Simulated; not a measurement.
Start of a relaxation of In-slab on WS2 (a run towards one local minimum of the spacing) (WS2 trigonal-prismatic (1H); the planes next to the gap being S below and In above; layers strained to one cell):

```
CELL_PARAMETERS angstrom
      5.47217     0.00000     0.00000
     -2.73608     4.73904     0.00000
      0.00000     0.00000    32.18100
ATOMIC_POSITIONS crystal
  S  0.33333 0.00000 0.27967
  S  0.66667 0.66667 0.27967
  S  0.00000 0.33333 0.27967
  W  0.33333 0.33333 0.32845
  W  0.66667 0.00000 0.32845
  W  0.00000 0.66667 0.32845
  S  0.33333 0.00000 0.37724
  S  0.66667 0.66667 0.37724
  S  0.00000 0.33333 0.37724
  In 0.33333 0.33333 0.46736
  In 0.66667 0.00000 0.46736
  In 0.00000 0.66667 0.46736
  In 0.00000 0.00000 0.55168
  In 0.33333 0.66667 0.55168
  In 0.66667 0.33333 0.55168
  In 0.00000 0.33333 0.63600
  In 0.33333 0.00000 0.63600
  In 0.66667 0.66667 0.63600
  In 0.33333 0.33333 0.72032
  In 0.66667 0.00000 0.72032
  In 0.00000 0.66667 0.72032
```

Method: PBE+D3(BJ) (plane waves to 420 eV, PAW). Scalar-relativistic, without spin–orbit coupling. Its k-point mesh 9×9×1, Fermi–Dirac width 0.05 eV. A dipole correction is on.

Held fixed: the whole cell; x and y of atoms 16, 17, 18, 19, 20, 21 are held; free forces relaxed under 0.012 eV/Å.

### Question
What does it relax into, and how much energy is released?

### Answer
The energy falls by 0.225 eV, and the end has space group P3m1, which the start had and the run cannot lower; the largest move of an atom within the cell is 0.439 Å (In21).

```
CELL_PARAMETERS angstrom
      5.47217     0.00000     0.00000
     -2.73608     4.73904     0.00000
      0.00000     0.00000    32.18100
ATOMIC_POSITIONS crystal
  S  0.33333 0.00000 0.27036
  S  0.66667 0.66667 0.27036
  S  0.00000 0.33333 0.27036
  W  0.33333 0.33333 0.31934
  W  0.66667 0.00000 0.31934
  W  0.00000 0.66667 0.31934
  S  0.33333 0.00000 0.36845
  S  0.66667 0.66667 0.36845
  S  0.00000 0.33333 0.36845
  In 0.33333 0.33333 0.46758
  In 0.66667 0.00000 0.46758
  In 0.00000 0.66667 0.46758
  In 0.00000 0.00000 0.55604
  In 0.33333 0.66667 0.55604
  In 0.66667 0.33333 0.55604
  In 0.00000 0.33333 0.64499
  In 0.33333 0.00000 0.64499
  In 0.66667 0.66667 0.64499
  In 0.33333 0.33333 0.73396
  In 0.66667 0.00000 0.73396
  In 0.00000 0.66667 0.73396
```
